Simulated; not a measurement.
A structure of fcc Pt (0 0 1) on cubic KTaO3 (0 0 1) (film strained to the substrate, started from cuts of the bulks and a machine-learned relaxation; slabs K4O10Ta3 and Pt12, which can lie off the formulas) off equilibrium:

```yaml
crystal:
  lattice:
    - [4.02459, 0.00000, 0.00073]
    - [0.00000, 4.02459, 0.02552]
    - [1.68193, -1.84279, 28.39241]
  atoms:
    - { symbol: K, position: [0.98685, 0.04528, 0.04966] }
    - { symbol: O, position: [0.48196, 0.54764, 0.05791] }
    - { symbol: K, position: [0.92367, 0.10250, 0.19701] }
    - { symbol: Ta, position: [0.45531, 0.57318, 0.12290] }
    - { symbol: O, position: [0.95280, 0.57449, 0.12866] }
    - { symbol: O, position: [0.45288, 0.07537, 0.12866] }
    - { symbol: O, position: [0.42247, 0.60494, 0.20111] }
    - { symbol: K, position: [0.86165, 0.16281, 0.34452] }
    - { symbol: Ta, position: [0.39243, 0.63265, 0.27075] }
    - { symbol: O, position: [0.89411, 0.63557, 0.27073] }
    - { symbol: O, position: [0.39525, 0.13423, 0.27072] }
    - { symbol: O, position: [0.36416, 0.66134, 0.34034] }
    - { symbol: K, position: [0.80160, 0.21769, 0.49153] }
    - { symbol: Ta, position: [0.33139, 0.69223, 0.41860] }
    - { symbol: O, position: [0.83380, 0.69157, 0.41276] }
    - { symbol: O, position: [0.33379, 0.19023, 0.41275] }
    - { symbol: O, position: [0.30409, 0.71704, 0.48359] }
    - { symbol: Pt, position: [0.29741, 0.59969, 0.66699] }
    - { symbol: Pt, position: [0.79654, 0.10144, 0.66691] }
    - { symbol: Pt, position: [0.82609, 0.58079, 0.60098] }
    - { symbol: Pt, position: [0.32303, 0.07564, 0.60085] }
    - { symbol: Pt, position: [0.23944, 0.65035, 0.80396] }
    - { symbol: Pt, position: [0.73914, 0.15087, 0.80400] }
    - { symbol: Pt, position: [0.76822, 0.62518, 0.73552] }
    - { symbol: Pt, position: [0.26801, 0.12461, 0.73551] }
    - { symbol: Pt, position: [0.18506, 0.69783, 0.93872] }
    - { symbol: Pt, position: [0.68110, 0.20244, 0.93874] }
    - { symbol: Pt, position: [0.71127, 0.67680, 0.87254] }
    - { symbol: Pt, position: [0.21006, 0.17533, 0.87256] }
```

The numbers are results of PBE (plane waves to 420 eV, PAW), not measurements. Scalar-relativistic, without spin–orbit coupling; the runs are not spin-polarised. Its k-point mesh 8×8×1, Fermi–Dirac width 0.05 eV.

**Question.** What forces act on the atoms (eV/Å, in the order given), and what is the pressure?

**Answer.** 
| atom | Fx | Fy | Fz |
|---|---|---|---|
| K1 | 0.004 | 0.014 | 0.019 |
| O2 | 0.004 | -0.028 | 0.009 |
| K3 | 0.006 | 0.009 | 0.107 |
| Ta4 | -0.001 | 0.002 | 0.345 |
| O5 | -0.002 | 0.012 | -0.099 |
| O6 | -0.002 | -0.003 | -0.100 |
| O7 | 0.004 | 0.005 | -0.136 |
| K8 | 0.010 | 0.003 | -0.114 |
| Ta9 | 0.009 | 0.008 | 0.000 |
| O10 | -0.007 | -0.022 | -0.001 |
| O11 | -0.019 | -0.009 | 0.001 |
| O12 | 0.003 | 0.001 | 0.138 |
| K13 | 0.002 | -0.017 | -0.030 |
| Ta14 | 0.000 | -0.011 | -0.383 |
| O15 | -0.001 | -0.018 | 0.114 |
| O16 | -0.001 | 0.004 | 0.116 |
| O17 | -0.001 | 0.048 | -0.006 |
| Pt18 | 0.010 | 0.000 | 0.197 |
| Pt19 | -0.016 | 0.049 | 0.254 |
| Pt20 | -0.043 | -0.116 | 0.036 |
| Pt21 | 0.042 | 0.020 | -0.125 |
| Pt22 | 0.009 | -0.006 | 0.056 |
| Pt23 | -0.004 | 0.005 | 0.051 |
| Pt24 | 0.003 | 0.012 | -0.050 |
| Pt25 | -0.003 | 0.000 | -0.052 |
| Pt26 | -0.058 | 0.097 | -0.023 |
| Pt27 | 0.050 | -0.030 | 0.064 |
| Pt28 | 0.024 | 0.013 | -0.185 |
| Pt29 | -0.022 | -0.039 | -0.201 |

Pressure: -1.79 GPa.
